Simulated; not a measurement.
Start of a relaxation of TaSe2 on WTe2 (WTe2 trigonal-prismatic (1H), a metastable form; TaSe2 trigonal-prismatic (1H); with Te of the lower layer towards Se of the upper; layers strained to one cell):

```xyz
6
Lattice="3.5102 0.0000 0.0000 -1.7551 3.0399 0.0000 0.0000 0.0000 28.0800" Properties=species:S:1:pos:R:3 pbc="T T T"
Te     1.7551     1.0133     9.0000
W      0.0000     2.0266    10.8100
Te     1.7551     1.0133    12.6200
Se     0.0000     2.0266    15.7200
Ta     1.7551     1.0133    17.4000
Se     0.0000     2.0266    19.0800
```

All values below come from PBE (plane waves to 420 eV, PAW). Scalar-relativistic, without spin–orbit coupling; the runs are not spin-polarised. Its k-point mesh 15×15×1, Fermi–Dirac width 0.05 eV. A dipole correction is on.

Without a dispersion term the force test is met over a range of spacings. Held fixed: the whole cell; free forces relaxed under 0.012 eV/Å.

What does it relax into, and how much energy is released?

The energy falls by 0.061 eV, and the end has space group P3m1, which the start had and the run cannot lower; the largest move of an atom within the cell is 0.350 Å (Te1).

```xyz
6
Lattice="3.5102 0.0000 0.0000 -1.7551 3.0399 0.0000 0.0000 0.0000 28.0800" Properties=species:S:1:pos:R:3 pbc="T T T"
Te     1.7551     1.0133     8.6502
W      0.0000     2.0266    10.4834
Te     1.7551     1.0133    12.3204
Se     0.0000     2.0266    16.0626
Ta     1.7551     1.0133    17.7252
Se     0.0000     2.0266    19.3883
```
